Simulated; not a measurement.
# Effect of x(Ba) = 0.5, 10 atoms, P4/mmm (arrangement A) on CaTiO3

Take CaTiO₃ in the cubic perovskite structure (space group Pm-3m, No. 221; a = 3.852 Å; a model cell) as the base.

The other end (x = 1) is BaTiO$_{3}$ in the cubic perovskite structure (space group Pm-3m, No. 221): 12.74 Å³/atom, gap 2.17 eV; this end may not be an ambient phase.

Now apply this change: Ba replaces 50.0 % of the Ca, ordered in a cell of 10 atoms (starting symmetry P4/mmm) and fully relaxed.

Method: r2SCAN (plane waves to 500 eV, PAW, no SOC). Settings: 9×9×5 k-points, 0.05 eV Fermi–Dirac smearing, for the changed cell.

```tsv
quantity	base	changed	shift
volume per atom	11.43 Å³	12.08 Å³	+0.65 Å³
shortest interatomic distance	192.6 pm	189.4 pm	-3.2 pm
band gap	2.33 eV	2.24 eV	-0.082 eV
gap character (in this cell's own zone, which can be folded)	–	indirect, M → Γ	–
mixing energy	–	+1 meV/atom	–
bowing parameter b of this ordering, from Eg = [1−x] Eg[0] + x Eg[1] − b x [1−x]	–	0.0 eV	–
```

Each cell is one ordered arrangement of few atoms, which overstates ordering effects compared with a random alloy. No phonon test of stability was made. The final runs are not spin-polarised. Many cubic perovskites are stable only at high temperature; tilts and polar distortions were not tested. This is not the structure that BaTiO3 has at room temperature and ambient pressure. Labels are those of the standard path for the cell's own space group.

The program is a quantum-chemistry and plane-wave code.
